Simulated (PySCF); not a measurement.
PySCF 2.14.0, HF/def2-svp, df: Al2(mu-OH)2(Cl)4 ([OH][Al]([Cl])[Cl].[OH][Al]([Cl])[Cl]), 10 atoms. The geometry is a generated start, not checked to be a minimum at this level.

```
Quantity                      Result
-------------------  ---------------
task                          energy
method                            hf
basis                       def2-svp
two-electron scheme  density fitting
mol.max_memory               3000 MB
mf.max_cycle                     100
mf.init_guess        minao (default)
mf.DIIS              CDIIS (default)
mf.diis_space            8 (default)
mf.conv_tol          1e-09 (default)
basis functions                  146
```

```xyz
10

Al     1.4014     0.1343    -0.0033
Al    -1.3888    -0.1333     0.0157
O     -0.1091     1.1986    -0.0262
H     -0.2198     2.1502    -0.0582
Cl     2.2951     0.2179     1.8164
Cl     2.3468     0.2222    -1.7961
O      0.1158    -1.2024    -0.0185
H      0.1924    -2.1559    -0.0133
Cl    -2.2663    -0.2093     1.8444
Cl    -2.3674    -0.2223    -1.7610
```

One run each on 2 threads, 1 BLAS thread. Values of level_shift (Hartree) tried: 0 (default), 0.1, 0.3, 1.

### Question
Which value of level_shift (Hartree) needs the fewest Fock builds, and what happens away from it?

### Answer
Fewest Fock builds, within one of each other: 0 (default) with 11, 0.1 with 12. The count rises to 22 at 1. All converge to one solution.

| level_shift (Hartree) | Fock builds | end |
|---|---|---|
| 0 (default) | 11 | same solution |
| 0.1 | 12 | same solution |
| 0.3 | 14 | same solution |
| 1 | 22 | same solution |
